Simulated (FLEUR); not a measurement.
**Several settings converged on Re (P-3m1, 2 atoms in the cell)**

```yaml
crystal:
  lattice:
    - [1.37310, -2.37828, 0.00000]
    - [1.37310, 2.37828, 0.00000]
    - [0.00000, 0.00000, 4.43770]
  atoms:
    - { symbol: Re, position: [0.33333, 0.66667, 0.26127] }
    - { symbol: Re, position: [0.66667, 0.33333, 0.75000] }
```

Base method: PBE, all-electron FLAPW (FLEUR), scalar-relativistic valence in FLEUR.

Base settings: Kmax = 4.3 1/bohr; GmaxXC = 17.2 1/bohr; xcFunctional = pbe; jspins = 1; l_soc = F; mode = hist; fermiSmearingEnergy = 0.00367493 Htr; mesh (inpgen div1-3) = 6 6 4; inpgen gamma flag = true; Gmax = 17.2 1/bohr.

Core times come from one kind of shared machine, to one figure; runs under 30 s give none.

**The k-point mesh**

Moved along: kpt_gamma.

Only quantities that move along the ladder and can be compared are tabulated.

```csv
kpt_div,free energy less the last step's (meV/atom),largest difference of a force vector from the last step's (eV/Å),core time / last (rough)
2 2 2,526.72,0.695,–
3 3 2,371.37,1.312,–
4 4 2,61.58,0.294,0.3
5 5 3,-21.46,0.186,0.3
6 6 4,-1.53,0.028,0.4
7 7 4,-6.40,0.209,0.5
9 9 5,1.04,0.052,0.4
11 11 6,1.61,0.012,0.7
12 12 7,0.00,0.000,1
```

Coarsest kpt_div that holds the free energy within 5 meV/atom of the last step, with all finer ones: 9 9 5, at about 0.4 of the last step's time; the step before is off by 6.4 meV/atom.

Coarsest kpt_div that holds the forces within 0.02 eV/Å: not settled: the last two steps still differ by 0.012 eV/Å, over half the tolerance, so the ladder does not show it.

**The k-point mesh at a smearing width of 0.05 eV**

In this ladder: fermiSmearingEnergy = 0.00183747 Htr. Moved along: kpt_gamma.

The second cell is the first with its lattice scaled by 0.98.

Only quantities that move along the ladder and can be compared are tabulated.

```csv
kpt_div,free energy less the last step's (meV/atom),energy of the compressed cell less the first (meV/atom),largest difference of a force vector from the last step's (eV/Å),core time / last (rough)
5 5 3,-20.70,131.07,0.254,–
7 7 4,-4.97,143.38,0.346,0.2
10 10 6,0.28,144.16,0.042,0.4
12 12 7,-0.52,146.38,0.016,0.5
18 18 10,0.00,145.47,0.000,1
```

Coarsest kpt_div that holds the energy of the compressed cell less the first within 1 meV/atom: not settled: the last two steps still differ by 0.91 meV/atom, over half the tolerance, so the ladder does not show it.

Coarsest kpt_div that holds the free energy within 2 meV/atom of the last step, with all finer ones: 10 10 6, at about 0.4 of the last step's time; the step before is off by 5.0 meV/atom.

Coarsest kpt_div that holds the forces within 0.02 eV/Å: not settled: the last two steps still differ by 0.016 eV/Å, over half the tolerance, so the ladder does not show it.

**The width of Gaussian smearing**

In this ladder: mode = gauss; kpt_div = 10 10 7.

Narrow widths need finer meshes than wide ones, so the last steps can hold mesh noise.

Only quantities that move along the ladder and can be compared are tabulated; pressure and forces are left out, as mesh noise rules them at narrow widths.

```csv
fermiSmearingEnergy,total energy (no entropy term) less the last step's (meV/atom),core time / last (rough)
0.0367493 Htr,219.23,1
0.0183747 Htr,56.22,0.8
0.0110248 Htr,16.85,1
0.00367493 Htr,0.00,1
```

Widest fermiSmearingEnergy that holds the total energy (no entropy term) within 5 meV/atom: not settled: the last two steps still differ by 17 meV/atom, over half the tolerance, so the ladder does not show it.

On the base run: the starting cell has typed, rounded lattice constants, without a prior relaxation at this level. Its lattice was rescaled by up to half a per cent. One atom was moved a little off its site on purpose. Spin polarisation is off. Values depend on the basis (sphere radii, cutoffs, local orbitals), which need not be converged.

Left out of this page: 2 runs of the series outside the window shown, repeating another row's setting, or not comparable.
